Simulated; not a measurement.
System: interstitial Ag in tetragonal SrTiO3 (charge state +1). These are PBE, PAW (plane waves to 420 eV) values and carry that method's errors.

80-site cell at the relaxed PBE lattice, one k-point at (0.250, 0.250, 0.250), smearing 0.01 eV, spin-restricted, no finite-size correction. Energies are static. The charge state is imposed; whether it is stable for some Fermi level was not computed. Sites that were not tried may lie lower.

Barriers: single points on a 2×2×2 k-point mesh shifted by half a step at the bands' geometries.

Relaxed starting cell (atoms counted from 1):

```xyz
81
Lattice="11.1106 0.0000 0.0000 0.0000 11.1106 0.0000 0.0000 0.0000 7.8936" Properties=species:S:1:pos:R:3 pbc="T T T"
Sr     2.7062     0.1125     2.0318
Sr     2.7855     5.6014     2.0039
Sr     8.3252     0.0121     2.0086
Sr     8.7718     5.1147     2.0209
Sr     0.0906     2.7416     1.9944
Sr    -0.0005     8.3566     2.0275
Sr     5.5685     2.8313     2.0150
Sr     5.1237     8.7972     1.9459
Ti    -0.0018     0.0564     0.0531
Ti     0.0420     5.6021     0.0201
Ti     5.5534     0.1052     0.0130
Ti     5.5324     5.6021     0.0092
Ti     2.7882     2.8438     0.0458
Ti     2.7099     8.3959     0.0177
Ti     8.3384     2.7859     0.0234
Ti     8.3609     8.4247     0.0107
O      2.8392     2.7449     1.9473
O      2.7367     8.3094     1.9485
O      8.4225     2.6694     1.9385
O      8.5445     8.4648     1.9384
O     -0.0782    -0.0071     1.9443
O      0.0559     5.5279     1.9419
O      5.4634     0.0951     1.9483
O      5.3660     5.4176     1.9358
O      1.3225     4.0590    -0.0087
O      1.2563     9.5919     0.0001
O      6.9021     4.0643     0.0470
O      6.8357     9.6065     0.0653
O      1.4636     1.2770     0.0470
O      1.4706     6.8366    -0.0369
O      7.0242     1.2833    -0.0178
O      6.9870     6.8454    -0.2786
O      4.0727     4.2109    -0.0670
O      4.0264     9.8160    -0.0201
O      9.6962     4.1605    -0.0463
O      9.6383     9.7956    -0.0972
O      4.2492     1.4615    -0.1249
O      4.2386     7.0090    -0.0518
O      9.7883     1.4140    -0.1236
O      9.7836     6.9600    -0.0417
Sr     0.0194     2.7974     5.9549
Sr    -0.0155     8.3800     5.9596
Sr     5.5486     2.8146     5.9563
Sr     5.5480     8.3861     5.9684
Sr     2.7694     0.0541     5.9582
Sr     2.7876     5.5777     5.9515
Sr     8.3490     0.0303     5.9505
Sr     8.3581     5.5628     5.9338
Ti     2.7913     2.8313     4.0146
Ti     2.7366     8.3911     4.0219
Ti     8.3409     2.7744     4.0245
Ti     8.3693     8.4100     4.0389
Ti     0.0010     0.0472     4.0206
Ti     0.0456     5.5958     4.0207
Ti     5.5484     0.0794     4.0167
Ti     5.5261     5.5774     4.0524
O      0.0995    -0.0055     5.8930
O      0.0357     5.5186     5.8978
O      5.6213    -0.0534     5.9066
O      5.4847     5.3885     5.9112
O      2.6899     2.7513     5.8947
O      2.7210     8.3420     5.9073
O      8.2754     2.7830     5.8963
O      8.3763     8.4315     5.9082
O      4.0901     1.3019     4.0106
O      4.0989     6.8608     3.9583
O      9.6199     1.2556     3.9999
O      9.6335     6.8127     3.9221
O      4.2415     4.0450     3.9779
O      4.1644     9.6859     3.9800
O      9.8463     4.0103     3.9444
O      9.8048     9.6311     4.0031
O      1.3046     1.4452     3.8682
O      1.3060     7.0069     3.9515
O      6.8660     1.4371     3.9319
O      6.8645     6.9665     4.2465
O      1.4888     4.2384     3.8972
O      1.4282     9.7651     3.8797
O      7.0496     4.2127     3.8390
O      6.9776     9.7354     3.8396
Ag     6.9596     6.9687     2.0271
```
Cell charge +1.

End state 1 differs by these moves (Å; atoms that move under 0.25 Å are left out):

```tsv
atom	element	Δx	Δy	Δz
4	Sr	-0.26	0.36	-0.57
8	Sr	0.43	-0.43	-0.07
18	O	0.20	0.16	0.08
19	O	0.06	0.26	0.09
26	O	0.15	0.18	0.11
30	O	-0.03	0.15	0.26
31	O	-0.06	0.12	0.24
32	O	0.01	0.12	0.44
48	Sr	0.09	-0.02	0.45
58	O	0.12	0.20	0.09
59	O	0.03	0.24	0.08
60	O	0.24	0.29	0.05
67	O	0.14	0.21	0.02
68	O	0.23	0.33	0.07
69	O	-0.15	0.20	0.19
71	O	-0.11	0.21	0.27
72	O	-0.08	0.20	0.15
76	O	-0.20	0.38	-0.39
79	O	-0.29	-0.20	0.14
80	O	0.06	0.17	0.22
81	Ag	1.07	-1.19	1.87
```

Question: Predict the forward and backward barriers to end state 1 from PBE, PAW.

Answer: forward 1.27 eV, backward 0.74 eV; at the saddle point atom 81 has neighbours O at 2.04, 2 O at 2.31, O at 2.45, O at 2.50; Sr at 2.40; Ti at 2.55 Å. The check of the saddle point's order was inconclusive.

End state 2 differs by these moves (Å; atoms that move under 0.25 Å are left out):

```json
[
 {"atom": "4", "element": "Sr", "Δx": "-0.45", "Δy": "0.48", "Δz": "-0.09"},
 {"atom": "8", "element": "Sr", "Δx": "0.31", "Δy": "-0.61", "Δz": "-0.52"},
 {"atom": "24", "element": "O", "Δx": "0.06", "Δy": "0.25", "Δz": "0.07"},
 {"atom": "25", "element": "O", "Δx": "0.08", "Δy": "0.14", "Δz": "0.20"},
 {"atom": "26", "element": "O", "Δx": "0.11", "Δy": "0.15", "Δz": "0.21"},
 {"atom": "32", "element": "O", "Δx": "-0.03", "Δy": "0.07", "Δz": "0.30"},
 {"atom": "44", "element": "Sr", "Δx": "-0.06", "Δy": "-0.15", "Δz": "0.39"},
 {"atom": "65", "element": "O", "Δx": "0.12", "Δy": "0.20", "Δz": "0.14"},
 {"atom": "66", "element": "O", "Δx": "0.08", "Δy": "0.10", "Δz": "0.26"},
 {"atom": "68", "element": "O", "Δx": "0.16", "Δy": "0.17", "Δz": "0.21"},
 {"atom": "70", "element": "O", "Δx": "-0.19", "Δy": "0.26", "Δz": "-0.03"},
 {"atom": "76", "element": "O", "Δx": "0.23", "Δy": "-0.12", "Δz": "-0.29"},
 {"atom": "80", "element": "O", "Δx": "0.33", "Δy": "0.32", "Δz": "0.00"},
 {"atom": "81", "element": "Ag", "Δx": "-1.21", "Δy": "1.70", "Δz": "1.84"}
]
```

Question: Predict the forward and backward barriers to end state 2 from PBE, PAW.

Answer: forward 1.26 eV, backward 0.73 eV; at the saddle point atom 81 has neighbours O at 2.04, 2 O at 2.32, O at 2.47, O at 2.60; Sr at 2.40; Ti at 2.55 Å. The check of the saddle point's order was inconclusive.

End state 3 differs by these moves (Å; atoms that move under 0.15 Å are left out):

```json
[
 {"atom": "1", "element": "Sr", "Δx": "0.17", "Δy": "-0.01", "Δz": "-0.08"},
 {"atom": "4", "element": "Sr", "Δx": "-0.88", "Δy": "-0.01", "Δz": "-0.06"},
 {"atom": "6", "element": "Sr", "Δx": "0.44", "Δy": "0.44", "Δz": "0.02"},
 {"atom": "8", "element": "Sr", "Δx": "0.45", "Δy": "-0.44", "Δz": "0.01"},
 {"atom": "17", "element": "O", "Δx": "-0.14", "Δy": "0.00", "Δz": "0.08"},
 {"atom": "19", "element": "O", "Δx": "-0.20", "Δy": "0.00", "Δz": "0.10"},
 {"atom": "20", "element": "O", "Δx": "-0.43", "Δy": "-0.01", "Δz": "0.10"},
 {"atom": "21", "element": "O", "Δx": "0.16", "Δy": "0.10", "Δz": "0.09"},
 {"atom": "22", "element": "O", "Δx": "0.14", "Δy": "-0.13", "Δz": "0.09"},
 {"atom": "23", "element": "O", "Δx": "0.15", "Δy": "-0.10", "Δz": "0.08"},
 {"atom": "24", "element": "O", "Δx": "0.13", "Δy": "0.12", "Δz": "0.10"},
 {"atom": "32", "element": "O", "Δx": "0.02", "Δy": "-0.04", "Δz": "0.31"},
 {"atom": "33", "element": "O", "Δx": "-0.04", "Δy": "0.04", "Δz": "0.14"},
 {"atom": "35", "element": "O", "Δx": "-0.11", "Δy": "0.06", "Δz": "0.18"},
 {"atom": "36", "element": "O", "Δx": "0.02", "Δy": "-0.05", "Δz": "0.22"},
 {"atom": "37", "element": "O", "Δx": "-0.02", "Δy": "-0.01", "Δz": "0.24"},
 {"atom": "39", "element": "O", "Δx": "-0.01", "Δy": "0.02", "Δz": "0.18"},
 {"atom": "40", "element": "O", "Δx": "-0.01", "Δy": "0.02", "Δz": "-0.22"},
 {"atom": "57", "element": "O", "Δx": "-0.18", "Δy": "-0.04", "Δz": "0.07"},
 {"atom": "59", "element": "O", "Δx": "-0.17", "Δy": "0.05", "Δz": "0.07"},
 {"atom": "61", "element": "O", "Δx": "0.17", "Δy": "0.00", "Δz": "0.08"},
 {"atom": "68", "element": "O", "Δx": "0.02", "Δy": "0.05", "Δz": "0.33"},
 {"atom": "73", "element": "O", "Δx": "-0.02", "Δy": "0.03", "Δz": "0.22"},
 {"atom": "75", "element": "O", "Δx": "-0.01", "Δy": "-0.01", "Δz": "0.16"},
 {"atom": "76", "element": "O", "Δx": "-0.01", "Δy": "0.00", "Δz": "-0.23"},
 {"atom": "77", "element": "O", "Δx": "-0.03", "Δy": "-0.03", "Δz": "0.17"},
 {"atom": "78", "element": "O", "Δx": "0.07", "Δy": "0.06", "Δz": "0.13"},
 {"atom": "79", "element": "O", "Δx": "-0.11", "Δy": "-0.05", "Δz": "0.19"},
 {"atom": "80", "element": "O", "Δx": "0.03", "Δy": "0.06", "Δz": "0.23"},
 {"atom": "81", "element": "Ag", "Δx": "2.77", "Δy": "-0.02", "Δz": "-0.07"}
]
```

Question: Predict the forward and backward barriers to end state 3 from PBE, PAW.

Answer: forward 1.37 eV, backward 1.37 eV; at the saddle point atom 81 has neighbours O at 2.02, O at 2.30, O at 2.32, O at 2.48; Sr at 2.42; Ti at 2.49 Å. The check of the saddle point's order was inconclusive.
